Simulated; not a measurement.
Fermi-surface figures of metals: Rh (Fm-3m) under several functionals (unnamed code without spin-orbit coupling). The PBE cell:

```xyz
1
Lattice="0.0000 1.9147 1.9147 1.9147 0.0000 1.9147 1.9147 1.9147 0.0000" Properties=species:S:1:pos:R:3 pbc="T T T"
Rh     0.0000     0.0000     0.0000
```

```json
[
 {"Functional": "PBE", "cell relaxed with": "PBE", "volume (Å³/atom)": "14.04", "density of states at the Fermi level per atom": "1.33 states/eV", "Drude plasma energy": "9.9 eV", "root-mean-square Fermi velocity": "6.3 ×10⁵ m/s", "resistivity times mean free path": "3.3 ×10⁻¹⁶ Ω·m²"},
 {"Functional": "PBEsol", "cell relaxed with": "PBEsol", "volume (Å³/atom)": "13.50", "density of states at the Fermi level per atom": "1.24 states/eV", "Drude plasma energy": "10.2 eV", "root-mean-square Fermi velocity": "6.6 ×10⁵ m/s", "resistivity times mean free path": "3.3 ×10⁻¹⁶ Ω·m²"}
]
```

For the density of states at the Fermi level per atom, PBE gives 1.33 states/eV and PBEsol 1.24 states/eV: PBE lies 8 % above, in its larger cell.

Metals at this level; values at 300 K, both spins, means over directions. As a rough test of the mesh, the Fermi surface's area from every second k point is up to 5 % smaller, by nearly the same share for both functionals. The product of resistivity and mean free path takes one path for all states. Spin-orbit coupling is left out.
